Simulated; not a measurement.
## Effect of Ta vacancy on TaSi2

The reference is an 18-atom supercell of TaSi2 (space group P6_222, No. 180; a = 4.803 Å, c = 6.603 Å) at its relaxed geometry.

Now apply this change: a neutral Ta vacancy, atoms relaxed at fixed cell, starting from a slightly rattled geometry.

Computed with PBE, without spin-orbit coupling. Settings: 4×7×5 k-points, 0.05 eV Fermi–Dirac smearing.

The pressure goes from zero to -2.9 GPa and the mean distance from the defect site to its nearest host atoms drops by 0.13 Å, from 2.62 Å to 2.49 Å.

Final structure:

```yaml
crystal:
  lattice:
    - [7.20448, -4.15951, 0.00000]
    - [2.40149, 4.15951, 0.00000]
    - [0.00000, 0.00000, 6.60342]
  atoms:
    - { symbol: Ta, position: [0.75002, 0.74986, 0.99977] }
    - { symbol: Ta, position: [0.00020, 0.50626, 0.33784] }
    - { symbol: Ta, position: [0.49994, 0.99367, 0.33783] }
    - { symbol: Ta, position: [0.75010, 0.24990, 0.66951] }
    - { symbol: Ta, position: [0.25006, 0.74994, 0.66014] }
    - { symbol: Si, position: [0.92857, 0.23799, 0.00271] }
    - { symbol: Si, position: [0.41470, 0.73866, 0.99884] }
    - { symbol: Si, position: [0.33053, 0.48169, 0.32204] }
    - { symbol: Si, position: [0.84153, 0.00393, 0.33449] }
    - { symbol: Si, position: [0.92312, 0.76160, 0.66869] }
    - { symbol: Si, position: [0.40686, 0.25319, 0.68006] }
    - { symbol: Si, position: [0.08531, 0.76091, 0.99877] }
    - { symbol: Si, position: [0.57168, 0.26169, 0.00275] }
    - { symbol: Si, position: [0.65860, 0.49590, 0.33456] }
    - { symbol: Si, position: [0.16954, 0.01815, 0.32221] }
    - { symbol: Si, position: [0.09330, 0.24672, 0.68018] }
    - { symbol: Si, position: [0.57696, 0.73813, 0.66862] }
```

Cost of the whole job for the changed cell (relaxation, final SCF and bands): about 8 core-minutes (a rough figure).

In so small a cell the defect repeats every few ångströms: this is an ordered compound, not a dilute defect. The final runs are not spin-polarised. An odd electron count without spin: Ta5Si12. The defect cell is not spin-polarised.
